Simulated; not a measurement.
```yaml
crystal:
  lattice:
    - [-0.03037, 9.88729, 9.88739]
    - [9.88729, -0.03037, 9.88739]
    - [9.88729, 9.88729, -0.03037]
  atoms:
    - { symbol: In, position: [0.00420, 0.98834, 0.00353] }
    - { symbol: In, position: [0.00010, 0.99969, 0.33339] }
    - { symbol: In, position: [0.00002, 0.99970, 0.66632] }
    - { symbol: In, position: [0.99968, 0.33363, 0.99982] }
    - { symbol: In, position: [0.98884, 0.33705, 0.33689] }
    - { symbol: In, position: [0.99971, 0.33363, 0.66640] }
    - { symbol: In, position: [0.00343, 0.67009, 0.00364] }
    - { symbol: In, position: [0.00354, 0.67021, 0.32220] }
    - { symbol: In, position: [0.99989, 0.66656, 0.66658] }
    - { symbol: In, position: [0.33289, 0.99956, 0.00013] }
    - { symbol: In, position: [0.33320, 0.99987, 0.33326] }
    - { symbol: In, position: [0.33283, 0.99949, 0.66702] }
    - { symbol: In, position: [0.33308, 0.33319, 0.00026] }
    - { symbol: In, position: [0.33308, 0.33316, 0.33297] }
    - { symbol: In, position: [0.33368, 0.33339, 0.66621] }
    - { symbol: In, position: [0.32168, 0.67087, 0.00353] }
    - { symbol: In, position: [0.33302, 0.66677, 0.33339] }
    - { symbol: In, position: [0.33303, 0.66669, 0.66632] }
    - { symbol: In, position: [0.66652, 0.99974, 0.00026] }
    - { symbol: In, position: [0.66649, 0.99974, 0.33297] }
    - { symbol: In, position: [0.66673, 0.00034, 0.66621] }
    - { symbol: In, position: [0.66654, 0.33321, 0.99995] }
    - { symbol: In, position: [0.67013, 0.33679, 0.33746] }
    - { symbol: In, position: [0.67024, 0.33690, 0.65505] }
    - { symbol: In, position: [0.66696, 0.66635, 0.99982] }
    - { symbol: In, position: [0.67038, 0.65551, 0.33689] }
    - { symbol: In, position: [0.66696, 0.66638, 0.66640] }
    - { symbol: Sb, position: [0.08306, 0.08205, 0.08339] }
    - { symbol: Sb, position: [0.08178, 0.08557, 0.41655] }
    - { symbol: Sb, position: [0.08301, 0.08195, 0.75203] }
    - { symbol: Sb, position: [0.08163, 0.41852, 0.08537] }
    - { symbol: Sb, position: [0.08168, 0.41865, 0.41490] }
    - { symbol: Sb, position: [0.08387, 0.41670, 0.74998] }
    - { symbol: As, position: [0.08323, 0.74990, 0.08354] }
    - { symbol: Sb, position: [0.08324, 0.74991, 0.41523] }
    - { symbol: Sb, position: [0.08328, 0.74994, 0.75212] }
    - { symbol: Sb, position: [0.41665, 0.08332, 0.08338] }
    - { symbol: Sb, position: [0.41663, 0.08330, 0.41719] }
    - { symbol: Sb, position: [0.41675, 0.08341, 0.75013] }
    - { symbol: Sb, position: [0.41496, 0.41931, 0.08308] }
    - { symbol: Sb, position: [0.41861, 0.41679, 0.41642] }
    - { symbol: Sb, position: [0.41873, 0.41670, 0.74860] }
    - { symbol: Sb, position: [0.41538, 0.74973, 0.08339] }
    - { symbol: Sb, position: [0.41890, 0.74845, 0.41655] }
    - { symbol: Sb, position: [0.41528, 0.74967, 0.75203] }
    - { symbol: Sb, position: [0.75264, 0.08162, 0.08308] }
    - { symbol: Sb, position: [0.75012, 0.08528, 0.41642] }
    - { symbol: Sb, position: [0.75003, 0.08539, 0.74860] }
    - { symbol: Sb, position: [0.74983, 0.41649, 0.08589] }
    - { symbol: As, position: [0.75019, 0.41686, 0.41660] }
    - { symbol: Sb, position: [0.74979, 0.41645, 0.74842] }
    - { symbol: Sb, position: [0.75186, 0.74829, 0.08537] }
    - { symbol: Sb, position: [0.75198, 0.74835, 0.41490] }
    - { symbol: Sb, position: [0.75004, 0.75054, 0.74998] }
```

The mixing enthalpy is taken against the end members in the zinc blende type, relaxed in the same cell and mesh.

The numbers are results of PBE (plane waves to 420 eV, PAW), not measurements. Scalar-relativistic, without spin–orbit coupling; with elements this heavy it can move edges by tenths of an eV. Its k-point mesh 2×2×2 shifted by 0.5, 0.5, 0.5, Fermi–Dirac width 0.01 eV.

### Question
Give the composition and order of this alloy cell, and its volume, bond lengths, mixing enthalpy and gap.

### Answer
A 54-atom cell of In(As,Sb) started in the zinc blende structure, site fractions As 0.074, Sb 0.926, short-range order -0.08 among the nearest mixed sites of the first mixed sublattice (0 is random, a negative value favours unlike neighbours), space group Cm at the end.
The volume per atom is 35.96 Å³, the In–Sb bonds (within 1.22 times the sum of covalent radii) comes out as 2.869 Å on average, from 2.858 to 2.882 (100) and the As–In bonds (within 1.22 times the sum of covalent radii) is 2.730 Å on average, from 2.728 to 2.732 (8). The mixing enthalpy per site of the mixed sublattice is 9 meV and the departure of the mean lattice parameter from Vegard's line is under 0.15 %, inside the noise of the relaxations. The PBE gap over the mesh and listed points off it is closed or nearly so.
